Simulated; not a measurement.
Zinc-blende InN (metastable phase), treated with PBE0-D3(BJ) (plane waves, PAW).

The input as run:

Input:
```yaml
crystal:
  lattice:
    - [0.0, 2.4735427463, 2.4735427463]
    - [2.4735427463, 0.0, 2.4735427463]
    - [2.4735427463, 2.4735427463, 0.0]
  atoms:
    - { symbol: In, position: [0.0, 0.0, 0.0] }
    - { symbol: N, position: [0.25, 0.25, 0.25] }
basis:
  ecutwfc: 460
  ecutrho_ratio: 4
  xc_grid: 2
kpoints:
  mp_grid: { grid: [10, 10, 10] }
hamiltonian:
  xc: pbe0
  dispersion: d3bj
  pseudopotentials: { kind: paw }
scf:
  occupations: { method: fermi_dirac, width: 0.01 }
  convergence: { dr2_threshold: 0.0000000002 }
output:
  forces: true
  stress: true
  eigenvalues: true
```

Excerpt of the program's output:

```
WARN output.stress: scf.exx.energy_threshold = 1e-6 eV is looser than the 2e-8 eV advised for a stress under a hybrid functional (1e-8 eV for each atom of the …
Crystal: 2 atoms, lattice volume = 30.268 Å³
Basis set: ecut = 460 eV, 645 PW (Γ), exchange–correlation on 50×50×50 points (8 copies of the dense FFT grid, shifted against one another)
Bands: 13, of which v1, the nominal top of the filled ones, is band 9 counted from 1 (8 counted from 0)
Symmetry: 24 space group operations
Space group: F-43m (ITA 216), of the structure as read, at distance tolerance 3.1e-5 Å
k-points: 47 of 1000 (time reversal used)
Functional: x = pbe(κ = 0.804, μ = 0.2195149727645171), c = pbe(β = 0.06672455060314922), warm-up for x = 0.75 pbe(κ = 0.804, μ = 0.2195149727645171) + 0.25 exact, c = pbe(β = 0.06672455060314922)
SCF iter   1: F=—  HF=-5982.144588 eV  |F-HF|=—  |Δ(HF+E_count)|=         —  Δρ=2.75e-3  dr2=3.23e-3
SCF iter   2: F=—  HF=-5982.144338 eV  |F-HF|=—  |Δ(HF+E_count)|=   2.50e-4  Δρ=1.08e-3  dr2=4.46e-4
  ...
SCF 1 converged in 6 iterations: F = -5982.144335 eV  dr2 = 1.20e-10
Crystal: 2 atoms, lattice volume = 30.268 Å³
Initial density: handed on by an earlier stage of this run
Functional: x = 0.75 pbe(κ = 0.804, μ = 0.2195149727645171) + 0.25 exact, c = pbe(β = 0.06672455060314922)
SCF 2 converged in 8 iterations: F = -5985.325276 eV  dr2 = 2.24e-11
Crystal: 2 atoms, lattice volume = 30.268 Å³
Crystal: 2 atoms, lattice volume = 30.268 Å³
SCF iter   7: F=—  HF=-5985.336195 eV  |F-HF|=—  |Δ(HF+E_count)|=  1.00e-11  Δρ=1.47e-7  dr2=3.43e-10
SCF iter   8: F=-5985.336195 eV  HF=-5985.336195 eV  |F-HF|=8.82e-11  |Δ(HF+E_count)|=   1.96e-9  Δρ=5.22e-7  dr2=1.39e-10
SCF 4 converged in 8 iterations: F = -5985.336195 eV  dr2 = 1.39e-10
Free energy (F): -5985.336195 eV
Internal energy: -5985.336195 eV  (E = F + TS)
E sigma→0 (E₀):  -5985.336195 eV
Fermi energy:    9.424923 eV
--- Forces (eV/Å), atoms counted from 1 ---
  atom   1  In     0.00000000     0.00000000    -0.00000000
  atom   2  N     -0.00000000    -0.00000000    -0.00000000
--- Stress (GPa, compression-positive) ---
       -0.001076       0.000000      -0.000000
        0.000000      -0.001076       0.000000
       -0.000000       0.000000      -0.001076
  P = ⅓ Tr σ = -0.0011 GPa (-0.011 kbar)
```

The PAW data were made under PBE.

The program is a first-principles code.
